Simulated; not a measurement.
**ZnSnP2 (I-42d, No. 122, 8 atoms in the cell; start mp-4175)**

Computed with HSE06 (PAW).

Settings: plane-wave cutoff 500 eV, 6×6×6 k mesh, gaussian smearing 0.02 eV, scalar-relativistic PAW data made under PBE.

Cell (relaxed with r²SCAN):

```
SnZnP2
1.0
   -2.82530     2.82530     5.66296
    2.82530    -2.82530     5.66296
    2.82530     2.82530    -5.66296
Zn Sn P
2 2 4
Direct
  0.75000   0.25000   0.50000
  0.00000   0.00000   0.00000
  0.25000   0.75000   0.50000
  0.50000   0.50000   0.00000
  0.37500   0.35327   0.47827
  0.64673   0.12500   0.02173
  0.87500   0.89673   0.52173
  0.10327   0.62500   0.97827
```

```yaml
band_gap: 1.68 eV (on the SCF k mesh)
```

Note: cell and atoms aren't relaxed at this level (largest force component 0.23 eV/Å, pressure 0.4 GPa).

Spin–orbit coupling is not included.

Computing time: about 30 core-minutes (a rough figure).

A start named mp-… is a Materials Project structure, which need not be a measured phase.
